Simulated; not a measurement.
Functionals compared on a Pd slab with (111) faces (9 atoms a cell, 9 planes), at the in-plane lattice given, in the program (plane waves, PAW). The structure was relaxed with PBE; the other rows are single points on it. Cutoff 420 eV (500 eV for r2SCAN).

End structure:

```xyz
9
Lattice="2.7506 0.0000 0.0000 1.3753 2.3821 0.0000 0.0000 0.0000 35.0000" Properties=species:S:1:pos:R:3 pbc="T T T"
Pd     1.3753     0.7940     7.7657
Pd     2.7506     1.5881    10.0708
Pd     0.0000     0.0000    12.3714
Pd     1.3753     0.7940    14.6765
Pd     2.7506     1.5881    16.9836
Pd     0.0000     0.0000    19.2907
Pd     1.3753     0.7940    21.5958
Pd     2.7506     1.5881    23.8963
Pd     0.0000     0.0000    26.2014
```

Model: 9-atom slab, 12x12x1 mesh, Fermi-Dirac 0.1 eV, dipole correction, all atoms relaxed; held to the start's symmetry, so lower structures may exist; no spin, no spin-orbit, no U. These notes are the PBE run's.

```
functional  work function of the top face (eV)           rough cost of the single point
----------  ----------------------------------  ---------------------------------------
PBE                                       5.25                                        –
r2SCAN                                     ___  about 120 core-seconds (a rough figure)
```

Task: Complete the blanks.

Result: 
- r2SCAN, work function of the top face (eV): 5.24

The program is an electronic-structure code.
